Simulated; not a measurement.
HfO2: pressure series

Consider HfO₂ (space group P4_2/nmc, No. 137; a = 3.5675 Å, c = 5.1667 Å).

Cell and atoms are relaxed at each pressure.

Computed with PBEsol, no spin-orbit coupling, earlier PAW set.

Notes on the quantities. enthalpy: H = E + PV relative to the base's energy.

| case | enthalpy | gap character | lattice parameter a | band gap | electron mass |
|---|---|---|---|---|---|
| base | – | indirect, A → Γ | 6.742 bohr | 4.57 eV | 0.94 mₑ along c, 0.79 mₑ across (at Γ) |
| pressure −2 GPa | -0.14 eV/atom | indirect, Z → Γ | 6.760 bohr | 4.58 eV | 1.00 mₑ along c, 0.81 mₑ across (at Γ) |
| pressure −1 GPa | -0.07 eV/atom | indirect, Z → Γ | 6.750 bohr | 4.58 eV | 1.00 mₑ along c, 0.80 mₑ across (at Γ) |
| pressure 3 GPa | +0.20 eV/atom | indirect, A → Γ | 6.716 bohr | 4.53 eV | 1.00 mₑ along c, 0.78 mₑ across (at Γ) |
| pressure 15 GPa | +0.99 eV/atom | indirect, A → Γ | 6.627 bohr | 4.42 eV | 0.99 mₑ along c, 0.72 mₑ across (at Γ) |
| pressure 30 GPa | +1.93 eV/atom | indirect, M–A (38 % along) → Γ | 6.534 bohr | 4.30 eV | 0.98 mₑ along c, 0.68 mₑ across (at Γ) |
| pressure 50 GPa | +3.12 eV/atom | direct at Γ | 6.432 bohr | 4.00 eV | 0.96 mₑ along c, 0.65 mₑ across (at Γ) |
| pressure 75 GPa | +4.53 eV/atom | – | – | 4.09 eV | – |
| pressure 100 GPa | +5.88 eV/atom | – | – | 4.12 eV | – |

Spin-orbit coupling, missing from the scalar runs, can matter with Hf. Load acts through the strain it causes; cell and atoms are relaxed under it. Effective masses come from finite differences of ±0.01 Å⁻¹. No phonon test of stability was made. Competing high-pressure phases were not computed. This is not the structure that HfO2 has at room temperature and ambient pressure. Labels are those of the standard path for the cell's own space group.
